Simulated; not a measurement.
Cost and result by functional for the adsorption energy of Cl on the 1x1 (101) surface of anatase TiO2 (cut with top plane O), one in a 2x1 cell, started at the site 'top O', in the program (plane waves, PAW). Single points on the PBE structure, on one kind of machine; costs are rough ratios of the slab run's core time (references not counted) to the cheapest single point. r2SCAN's cost holds its higher cutoff (500 against 420 eV). Differences are taken against r2SCAN for comparison alone: no measured value is at hand, so the table doesn't rank accuracy. The points keep PBE's geometry, so the relaxation of a polaron and the settling of charge on one site are left out.

Set-up: 37 atoms, 9.4 Å thick at the start under the adsorbate (thin: gaps and levels are the slab's own); mesh 3x4x1; 0.01 eV smearing; dipole correction on; 14 atoms held, the rest relaxed; no symmetry held; spin-polarised, ending with about 1.0 μB a cell; orders that need a larger cell were not tried, no spin-orbit, no U, no dispersion correction. At the end it is bonded to Ti. In PBE it is, or lies within 0.03 eV of, the lowest of the starts that converged. These notes are the PBE run's. r2SCAN: The program's check for a lower electronic state was not made. Adsorption energies are against ½ Cl2(g). A negative adsorption energy means that the adsorbate is more stable on the surface than in its reference.

```tsv
functional	relative cost	adsorption energy (eV)	less r2SCAN (eV)
RPBE	1	1.05	0.31
r2SCAN	2	0.74	0.00
PBE (the relaxed run's value)	–	0.92	0.18
```

The values span 0.31 eV, while the single points' costs differ by a factor of roughly 2. Differences are of unrounded values.

The program is a code for electronic structure.
